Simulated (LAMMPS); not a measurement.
MD from the melt across the composition of ZnSe (zinc blende) with a share x of Zn sites Cd; each row has its own temperature.

Level of theory: classical MD, pair style sw, file CdTeZnSeHgS0.sw; code LAMMPS.

```tsv
x	volume	state	enthalpy	self-diffusion coefficient of Cd (not corrected for cell size)	T (K)
0.25	28.67 ± 0.03 Å³/atom	liquid	-1.529 ± 0.001 eV/atom	(6.7 ± 0.4) × 10^-5 cm²/s	1980
0.5	30.13 ± 0.03 Å³/atom	liquid	-1.519 ± 0.002 eV/atom	(5.4 ± 0.2) × 10^-5 cm²/s	1900
0.75	31.19 ± 0.02 Å³/atom	liquid	-1.5271 ± 0.0009 eV/atom	(4.5 ± 0.2) × 10^-5 cm²/s	1810
```

Caution: a run this short can hold a crystal over, or a liquid under, the potential's own melting point, which these runs don't give.

Caution: a real mixed crystal of ZnSe and CdSe melts over a range of temperatures, not at one point, and evaporates when open.

States go by the mean squared displacement: a species diffuses where it passes 1.5 Å², still rises and gives D over 1e-6 cm²/s; a crystal has left its structure where atoms lie 0.35 Å off their sites on average or a cubic box changes its shape by 3 %, or the axial ratios of another lie 8 % off the starting cell's, which the potential's own relaxation can also do.

Errors of D are the spread over four groups of atoms in one short run; a floor of about 5 %, a picked value, is safer.

Errors shown are sampling errors alone.
